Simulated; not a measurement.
K2Se: strain along the normal

K2Se (antifluorite, Fm-3m, 36.721 Å³/atom and stress up to 0.01 GPa in the relaxed cell) under an equal strain ε in the (001) plane with the normal axis free, as in a coherent film. PBEsol in a plane-wave DFT program (PAW, default set), 420 eV, 8×8×8 Γ-centred mesh, Fermi-Dirac smearing 0.05 eV; ions are relaxed, or left where forces stay under 0.02 eV/Å, within the symmetry of each cell.

Here s stands for strain and y for normal strain.

| strain (%) | normal strain (%) |
|---|---|
| -1.50 | 1.10 |
| -1.00 | 0.74 |
| -0.50 | 0.38 |
| 0.00 | 0.00 |
| 0.50 | -0.31 |
| 1.00 | -0.65 |
| 1.50 | -0.98 |
| 3.00 | ? |

The 7 complete rows are fitted with a straight line, y against s. Means: s 0, y 0.040. About the means, the sum of products is -4.8550 and the sum of squares of s is 7.0000; the slope is their ratio. Least squares gives y = 0.040 - 0.6936·s. Residuals (row less fit): 0.020, 0.006, -0.007, -0.040, -0.003, 0.004, 0.020; standard error 0.022 (degrees of freedom: 5). The slope, -0.694 ± 0.008, is the elastic response of the normal axis, −2C12/C11 for this plane.

### Question
What does the fit predict for y at s = 3.00, and how far is the calculated value from it?

### Answer
y = 0.040 - 0.6936 × 3.0 = -2.041%. The calculation gives -1.92%, 0.121% above the prediction (4.0 % of the range of y in the table). The row lies outside the fitted rows, so this is an extrapolation. From the scatter of the fitted rows alone, a prediction at this place has a standard error of 0.035%, so the miss is 3.5 times that.

A polynomial of degree 2 through the 12 other runs of the series gives -1.93 there, so most of the miss is curvature that the fit leaves out. The start is a measured cell from the literature; how it stands against other phases or cation orders wasn't checked. Rows are the converged runs of the series near zero and its far end, less any whose ions stayed unrelaxed beside relaxed ones; series whose fitted rows scatter by over a few per cent of the range, as at a crossing or softening among them, aren't shown in this form. Most that stay on the fit to the last digits aren't either.
